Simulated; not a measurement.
## A computed series for WSi2: response to strain

The parent structure is WSi2 (space group I4/mmm, No. 139; relaxed with 0.1 eV smearing).

```
CELL_PARAMETERS angstrom
     -1.59264     1.59264     3.88656
      1.59264    -1.59264     3.88656
      1.59264     1.59264    -3.88656
ATOMIC_POSITIONS crystal
  Si 0.66535 0.66535 0.00000
  Si 0.33465 0.33465 0.00000
  W  0.00000 0.00000 0.00000
```

Cartesian axes are those of the cell as printed.

Strains are applied to the cell, with the other cell strains held at zero, and any free atomic positions relax.

Computed with DFT with LDA, PAW potentials and a 420 eV plane-wave cutoff, spin-orbit coupling left out.

Notes on the quantities. pressure: mean of the normal stresses, compression positive; energy relative to the base: free energy F.

```tsv
case	pressure	shortest interatomic distance	energy relative to the base
base	0.0 GPa	2.571 Å	0 meV/atom
uniaxial strain ε_xx = −3.00 %	[?]	[?]	[?]
uniaxial strain ε_xx = −1.50 %	3.6 GPa	2.574 Å	+4.3 meV/atom
uniaxial strain ε_xx = −1.00 %	2.4 GPa	2.573 Å	+1.9 meV/atom
uniaxial strain ε_xx = −0.50 %	1.2 GPa	2.572 Å	+0.5 meV/atom
uniaxial strain ε_xx = +0.50 %	-1.1 GPa	2.570 Å	+0.5 meV/atom
uniaxial strain ε_xx = +1.00 %	-2.2 GPa	2.569 Å	+1.8 meV/atom
uniaxial strain ε_xx = +1.50 %	-3.3 GPa	2.567 Å	+4.0 meV/atom
uniaxial strain ε_xx = +2.50 %	-5.3 GPa	2.565 Å	+11 meV/atom
uniaxial strain ε_xx = +3.00 %	-6.3 GPa	2.564 Å	+16 meV/atom
```

Q: Fill in the withheld entries from the trends and the parent structure, checking which pair of atoms is closest.

A: 
- uniaxial strain ε_xx = −3.00 %, pressure: 7.5 GPa
- uniaxial strain ε_xx = −3.00 %, shortest interatomic distance: 2.566 Å (now a W–Si contact; in the other rows it is the Si–Si pair along z, which keeps lengthening under compression along x)
- uniaxial strain ε_xx = −3.00 %, energy relative to the base: +18 meV/atom

Stability against distortions was not tested. The final runs are not spin-polarised.
